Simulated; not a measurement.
```yaml
crystal:
  lattice:
    - [0.00000, -4.51637, -4.13896]
    - [0.00000, 4.53159, -4.15537]
    - [5.21678, -0.00761, 4.14716]
  atoms:
    - { symbol: Ru, position: [0.58557, 0.42007, 0.25149] }
    - { symbol: Ru, position: [0.20947, 0.54548, 0.00279] }
    - { symbol: Co, position: [0.70853, 0.02963, 0.99529], spin: 1.7 }
    - { symbol: Ru, position: [0.33802, 0.16565, 0.75024] }
    - { symbol: Co, position: [0.46189, 0.79478, 0.50262], spin: 1.7 }
    - { symbol: Ru, position: [0.95647, 0.29049, 0.49927] }
    - { symbol: Co, position: [0.07552, 0.91140, 0.24350], spin: 1.7 }
    - { symbol: Co, position: [0.82380, 0.66694, 0.75479], spin: 1.7 }
    - { symbol: Co, position: [0.54073, 0.20785, 0.50262], spin: 1.7 }
    - { symbol: Ru, position: [0.16592, 0.33142, 0.25149] }
    - { symbol: Co, position: [0.66798, 0.83210, 0.24350], spin: 1.7 }
    - { symbol: Ru, position: [0.29332, 0.95732, 0.00279] }
    - { symbol: Co, position: [0.43098, 0.58784, 0.75479], spin: 1.7 }
    - { symbol: Ru, position: [0.91222, 0.08459, 0.75024] }
    - { symbol: Ru, position: [0.04280, 0.70878, 0.49927] }
    - { symbol: Co, position: [0.78676, 0.46566, 0.99529], spin: 1.7 }
```

Calculation: r2SCAN (plane waves to 500 eV, PAW). No spin–orbit coupling. Its k-point mesh 6×6×6, Fermi–Dirac width 0.05 eV.

Q: Give the composition and order of this alloy cell, and its volume and bond lengths.

A: A 16-atom cell of (Ru,Co) started in the hexagonal close-packed structure, site fractions Ru 0.500, Co 0.500, short-range order 0.00 among the nearest mixed sites of the first mixed sublattice (0 is random, a negative value favours unlike neighbours), space group C2 at the end.
The volume per atom is 12.23 Å³, the Co–Ru bonds (within 1.22 times the sum of covalent radii) comes out as 2.600 Å on average, from 2.521 to 2.680 (48) and the Ru–Ru bonds (within 1.22 times the sum of covalent radii) is 2.600 Å on average, from 2.540 to 2.651 (24). The Co–Co bonds (within 1.22 times the sum of covalent radii) is 2.548 Å on average, from 2.413 to 2.682 (24).
